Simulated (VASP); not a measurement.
# InP: energy against strain

InP (zinc blende, F-43m, 26.410 Å³/atom and stress up to 0.07 GPa in the relaxed cell, cube axes along x, y and z) under an equal strain ε along x and y, with z held. PBE in VASP (plane waves, PAW), 480 eV, 10×10×10 Γ-centred mesh, Gaussian smearing 0.05 eV; ions are relaxed, or left where forces stay under 0.02 eV/Å, within the symmetry of each cell.

Here s stands for strain and y for E less E0.

```
strain (%)  E less E0 (meV/atom)
----------  --------------------
-3.00                          ?
-1.50                       5.62
-1.00                       2.58
-0.50                       0.72
0.00                        0.00
0.50                        0.38
1.00                        1.81
1.50                        4.26
```

Fit y of the 7 rows that show it with a parabola. Least squares gives y = 0.000 - 0.4257·s + 2.1952·s². Residuals (row less fit): 0.042, -0.041, -0.042, 0.000, 0.044, 0.041, -0.041; standard error 0.051 (degrees of freedom: 4). Twice the quadratic coefficient over the volume, 2 × 2.1952 meV × 10⁴ × 0.1602 / 26.410 Å³, is the elastic constants 2(C11 + C12) = 266 ± 3 GPa (± standard error of the fit, which holds the terms cut off).

Task: Predict the withheld y at s = -3.00 from the fit, and compare with the calculation.

Result: y = 0.000 - 0.4257 × (-3.0) + 2.1952 × (-3.0)² = 21.034 meV/atom. The calculation gives 22.26 meV/atom, 1.226 meV/atom above the prediction (5.5 % of the range of y in the table). The row lies outside the fitted rows, so this is an extrapolation. From the scatter of the fitted rows alone, a prediction at this place has a standard error of 0.195 meV/atom, so the miss is 6.3 times that.

A polynomial of degree 3 through the 12 other runs of the series gives 22.23 there, so most of the miss is curvature that the fit leaves out. Rows are the converged runs of the series near zero and its far end; series whose fitted rows scatter by over a few per cent of the range, as at a crossing or softening among them, aren't shown in this form, nor equations of state whose B0' disagrees with the runs' pressures. Most that stay on the fit to the last digits aren't either.
